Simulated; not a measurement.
# PBE against r2SCAN: Ge, biaxial strain −2.08 %, plane normal [111], relaxed out of plane

The reference is Ge in the diamond structure (space group Fd-3m, No. 227; a = 5.762 Å). Axes: x, y, z lie along the cube axes.

(Cell as relaxed with PBE.)

Levels (PAW, earlier PAW set): PBE (420 eV, scalar-relativistic without spin-orbit coupling); r2SCAN (500 eV, no spin-orbit coupling).

Each level relaxes its own structure.

| base | PBE | r2SCAN |
|---|---|---|
| volume per atom | 23.92 Å³ | 22.82 Å³ |
| lattice parameter a | 5.762 Å | 5.673 Å |
| band gap | zero | 0.37 eV |

One thing is altered: compressive biaxial strain of 2.08 % in the plane normal to [111], as in epitaxy on a mismatched substrate; the out-of-plane cell vector and the atoms relax.

```csv
quantity,PBE,r2SCAN
band gap,zero,0.35 eV
"pressure (mean of the normal stresses, compression positive)",2.2 GPa,2.7 GPa
shortest interatomic distance,2.460 Å,2.421 Å
```

They disagree on the band gap; PBE's pressure lies 0.5 GPa below r2SCAN's; PBE's shortest interatomic distance lies 0.039 Å above r2SCAN's (1.6 %). Neither level is exact; r2SCAN is the comparison here, not a measurement.

Gaps are Kohn–Sham eigenvalue differences; semilocal functionals usually give less than the measured gap. No phonon test of stability was made. The zero or small gap of Ge can change with the level of theory.
